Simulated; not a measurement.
We consider GaSe (P-6m2, No. 187), described by PBE (plane waves, PAW).

Settings: plane-wave cutoff 520 eV, 12×12×2 k mesh (along the axes of the cell as run), Fermi–Dirac smearing 0.01 eV, scalar-relativistic PAW data made under PBE.

Computed at the level's own relaxed cell.

Question: What does this level give for the lattice constant a and lattice parameter c?

Answer: 
lattice constant a: 3.815 Å
lattice parameter c: 18.155 Å

Note: the cell is over a tenth larger than the published one (another phase or state, or a fault of the published cell, is possible); the cell has widely spaced layers and the level no dispersion term, so their spacing and the moduli can rest on weak binding.

The result took about 11 core-minutes (a rough figure).
